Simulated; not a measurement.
Here is the system:

A slab with vacuum along the third vector:

```yaml
crystal:
  lattice:
    - [3.84919, 0.00000, 0.00000]
    - [0.00000, 5.44358, 0.00000]
    - [0.00000, 0.00000, 28.00000]
  atoms:
    - { symbol: S, position: [0.00000, 0.75313, 0.28920] }
    - { symbol: Zn, position: [0.50000, 0.55570, 0.30917] }
    - { symbol: S, position: [0.50000, 0.23707, 0.36311] }
    - { symbol: Zn, position: [0.00000, 0.98606, 0.35928] }
    - { symbol: S, position: [0.00000, 0.74117, 0.43060] }
    - { symbol: Zn, position: [0.50000, 0.48964, 0.43212] }
    - { symbol: S, position: [0.50000, 0.23758, 0.50000] }
    - { symbol: Zn, position: [0.00000, 0.98685, 0.50000] }
    - { symbol: S, position: [0.00000, 0.74117, 0.56940] }
    - { symbol: Zn, position: [0.50000, 0.48964, 0.56788] }
    - { symbol: S, position: [0.50000, 0.23707, 0.63689] }
    - { symbol: Zn, position: [0.00000, 0.98606, 0.64072] }
    - { symbol: S, position: [0.00000, 0.75313, 0.71080] }
    - { symbol: Zn, position: [0.50000, 0.55570, 0.69083] }
```

Model: 14-atom slab, S7Zn7, 11.5 Å thick at the start, 4x3x1 mesh, Fermi-Dirac 0.025 eV, dipole correction, single point; on the structure that PBE left under its start's symmetry; no spin, no spin-orbit, no U.

Question: Predict the ionisation potential (bulk valence edge below the top vacuum level) from the program with HSE06, at the PBE geometry.

Answer: 6.81 eV

Question: Predict the surface energy (mean of both faces) from HSE06, at the PBE geometry.

Answer: 0.47 J/m²

Question: Estimate the electron affinity (the ionisation potential less the bulk band gap) that HSE06, at the PBE geometry returns for this input.

Answer: 3.57 eV
